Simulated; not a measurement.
Starting structure for a constructed model of the (0001) surface of hcp Ru, a layer of V in place of the second plane (bottom of the slab: a bare face, its two planes held).

```yaml
crystal:
  lattice:
    - [2.72140, 0.00000, 0.00000]
    - [-1.36070, 2.35680, 0.00000]
    - [0.00000, 0.00000, 27.00000]
  atoms:
    - { symbol: Ru, position: [0.66667, 0.33333, 0.29969] }
    - { symbol: Ru, position: [0.33333, 0.66667, 0.37919] }
    - { symbol: Ru, position: [0.66667, 0.33333, 0.45869] }
    - { symbol: Ru, position: [0.33333, 0.66667, 0.53819] }
    - { symbol: V, position: [0.66667, 0.33333, 0.61925] }
    - { symbol: Ru, position: [0.33333, 0.66667, 0.70031] }
```

Computed with PBE (plane waves to 420 eV, PAW).

Model: 6-atom slab, 10.8 Å thick at the start with caps and adatoms (thin: gaps and levels are the slab's own), 16x16x1 mesh, Fermi-Dirac 0.1 eV, dipole correction, 2 atoms held, the rest relaxed; symmetry of the start imposed; spin-polarised, no spin-orbit, no U. Held atoms (counted from 1): 1, 2.

**Question.** Which atoms move most when this structure relaxes, how far, and what energy is gained?

**Answer.** the energy falls by 0.17 eV. In PBE it is, or lies within 0.01 eV a 1x1 cell of, the lowest of the 2 structures of its composition computed so far; subsurface sites and larger cells were not tried. Moves over a fifth of the largest (Å, atoms counted from 1):

| atom | Δx | Δy | Δz |
|---|---|---|---|
| Ru6 | 0.00 | 0.00 | -0.28 |

Path of the relaxation:

```json
[
 {"step": "1", "E − E_final (eV)": "0.166", "largest force component (eV/Å)": "1.158"},
 {"step": "2", "E − E_final (eV)": "0.008", "largest force component (eV/Å)": "0.226"},
 {"step": "3", "E − E_final (eV)": "0.002", "largest force component (eV/Å)": "0.056"},
 {"step": "4", "E − E_final (eV)": "0.000", "largest force component (eV/Å)": "0.017"}
]
```
